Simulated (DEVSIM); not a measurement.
System: abrupt CdTe p-n junction, at 300 K.

| layer (left to right) | material | thickness (μm) | Nd (cm⁻³) | Na (cm⁻³) | τn (s) | τp (s) |
|---|---|---|---|---|---|---|
| 1 | CdTe | 53.0 | - | 7.5e16 | 1.6e-9 | 1.6e-9 |
| 2 | CdTe | 1.40 | 8.3e14 | - | 1.6e-9 | 1.6e-9 |

Left contact: ohmic. Right contact: ohmic. Voltage is applied to the left contact. Recombination: SRH at mid-gap, radiative, Auger. Mobility is constant in doping.

This is a model device: material constants are rounded textbook-type values typed into the input, and sizes, dopings and lifetimes were drawn at random. Values at 300 K.

```csv
parameter,CdTe
gap (eV),1.5
affinity (eV),4.28
permittivity,10.2
Nc (cm⁻³),8e17
Nv (cm⁻³),1.8e19
μn (cm²/Vs),1000
μp (cm²/Vs),80
B (cm³/s),1e-10
Cn (cm⁶/s),1e-30
Cp (cm⁶/s),1e-30
```

Simulated with DEVSIM: 1D drift-diffusion, Boltzmann statistics, complete ionisation; no tunnelling, impact ionisation, image-force lowering or self-heating.

Give the dark forward current.


(V (V), J (A/cm²)): (0.05, 6.0e-10); (0.15, 6.0e-9); (0.25, 4.6e-8); (0.35, 3.4e-7); (0.45, 2.6e-6); (0.55, 2.0e-5); (0.65, 0.00016); (0.75, 0.0013); (0.85, 0.013); (0.95, 0.16); (1.05, 1.9); (1.15, 8.9); (1.25, 21); (1.35, 35); (1.45, 50); (1.55, 66); (1.65, 83); (1.75, 100); (1.85, 120); (1.95, 140)
